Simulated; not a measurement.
A self-consistent single point of PtAl2 (P1, 3 atoms in the cell) with the unnamed code.

Method: PBE (plane waves, PAW; the unnamed code).

The change in words: atoms moved at random. Reference geometry:
```
CELL_PARAMETERS angstrom
      0.00000     2.97628     2.97628
      2.97628     0.00000     2.97628
      2.97628     2.97628     0.00000
ATOMIC_POSITIONS crystal
  Al 0.25000 0.25000 0.25000
  Al 0.75000 0.75000 0.75000
  Pt 0.00000 0.00000 0.00000
```

Reference input (self-consistent single point, DFT, PBE, plane waves, default PAW files): kpoints.mp_grid.grid = 7 7 7; hamiltonian.xc = pbe; hamiltonian.pseudopotentials = {kind: paw} (the program's default PAW files); scf.occupations.method = fermi_dirac; scf.occupations.width = 0.1 eV. This run's input differs from it in these lines:

Unnamed-code input:
```diff
@@ -6,5 +6,5 @@
   atoms:
-    - { symbol: Al, position_ang: [1.488138, 1.488138, 1.488138] }
-    - { symbol: Al, position_ang: [4.464414, 4.464414, 4.464414] }
-    - { symbol: Pt, position_ang: [0.000000, 0.000000, 0.000000] }
+    - { symbol: Al, position_ang: [1.523291, 1.477825, 1.507740] }
+    - { symbol: Al, position_ang: [4.492284, 4.444669, 4.509326] }
+    - { symbol: Pt, position_ang: [-0.063026, 0.030057, -0.064517] }
 kpoints:
```

Log, with long lists cut:

```
SCF iter   1: F=—  HF=-13600.604718 eV  |F-HF|=—  |Δ(HF+E_count)|=         —  Δρ=1.55e-3  dr2=1.46e-3  ethr=1.77e-3  ⟨swp⟩=5.1  Hψ=14329  notcnv=0
all-band conjugate gradients solve this SCF's bands
preconditioner: auto → Kerker (q_TF=auto, 2.393 Å⁻¹)
SCF iter   2: F=—  HF=-13600.605041 eV  |F-HF|=—  |Δ(HF+E_count)|=   3.23e-4  Δρ=7.86e-4  dr2=2.70e-4  ethr=6.10e-6  ⟨swp⟩=2.5  Hψ=5596  notcnv=0
SCF iter   3: F=—  HF=-13600.605113 eV  |F-HF|=—  |Δ(HF+E_count)|=   7.18e-5  Δρ=2.29e-4  dr2=2.65e-5  ethr=1.12e-6  ⟨swp⟩=2.1  Hψ=4132  notcnv=0
SCF iter   4: F=—  HF=-13600.605091 eV  |F-HF|=—  |Δ(HF+E_count)|=   2.23e-5  Δρ=4.46e-5  dr2=1.45e-6  ethr=1.11e-7  ⟨swp⟩=2.3  Hψ=4085  notcnv=0
SCF iter   5: F=—  HF=-13600.605090 eV  |F-HF|=—  |Δ(HF+E_count)|=   3.22e-7  Δρ=1.07e-5  dr2=1.12e-7  ethr=6.03e-9  ⟨swp⟩=2.2  Hψ=3649  notcnv=0
SCF iter   6: F=-13600.605090 eV  HF=-13600.605090 eV  |F-HF|=6.70e-9  |Δ(HF+E_count)|=   2.61e-8  Δρ=3.49e-6  dr2=8.71e-9  ethr=4.17e-10  ⟨swp⟩=4.2  Hψ=9320  notcnv=0
SCF 1 converged in 6 iterations: F = -13600.605090 eV  dr2 = 8.71e-9
Free energy (F): -13600.605090 eV
Internal energy: -13600.557634 eV  (E = F + TS)
E sigma→0 (E₀):  -13600.581362 eV
Entropy (-TS):   -0.047456 eV (-15.819 meV/atom)
Fermi energy:    11.059582 eV
--- Forces (eV/Å), atoms counted from 1 ---
  atom   1  Al    -0.47301499     0.28201921    -0.36664195
  atom   2  Al    -0.28464748     0.07697824    -0.43120820
  atom   3  Pt     0.75766115    -0.35899664     0.79784957
--- Stress (GPa, compression-positive) ---
        0.505994       0.180363       0.639951
        0.180363       0.749106      -0.579855
        0.639951      -0.579855       0.500845
  P = ⅓ Tr σ = 0.5853 GPa (5.853 kbar)
  The stress holds the Pulay correction. Without it, at fixed plane waves, as pw.x and ABINIT print it: P = 0.5283 GPa
```

The run converged in 6 iterations. Against the reference run the free energy goes up by 27.4 meV/atom, the pressure goes from -0.39 to 0.59 GPa and the largest force goes from 0.000 to 1.157 eV/Å.

The starting cell has typed, rounded lattice constants, without a prior relaxation at this level. Its lattice was rescaled by a random factor within 2.5 % of one. For this run, on top of that: atoms moved at random. Spin polarisation is off. Forces in this geometry exceed 1 eV/Å. The unnamed code's pressure includes its estimate of the finite-basis (Pulay) stress.
